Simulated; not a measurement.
**Si, point defects**

Start from a 16-atom supercell of Si in the diamond structure (space group Fd-3m, No. 227; a = 5.470 Å) at its relaxed geometry.

One neutral defect a cell, atoms relaxed at fixed cell.

Computed with PBE, no spin-orbit coupling, earlier PAW set.

```tsv
change	pressure	largest displacement of a host atom from its site in the perfect cell
perfect supercell	0.0 GPa	–
H interstitial (started 2.23 Å from the nearest host atom)	0.3 GPa	0.04 Å
Ge on a Si site	0.7 GPa	0.03 Å
Ti on a Si site	2.4 GPa	0.10 Å
Li interstitial (started 2.23 Å from the nearest host atom)	1.1 GPa	0.06 Å
Si interstitial (started 2.37 Å from the nearest host atom), symmetric start	3.1 GPa	0.05 Å
```

The magnetic state is the one reached from the starting moments; the real material's order can differ, and small cells can't hold many antiferromagnetic ones. In so small a cell the defect repeats every few ångströms: this is an ordered compound, not a dilute defect. A case with no gap was solved on a k-mesh chosen for an insulator, which is coarse for it. Defects with a symmetric start kept the site's symmetry and may sit on a saddle; the others started slightly shaken. Seeded moments were not kept for H interstitial (started 2.23 Å from the nearest host atom), Ge on a Si site, Ti on a Si site and Li interstitial (started 2.23 Å from the nearest host atom) and more.
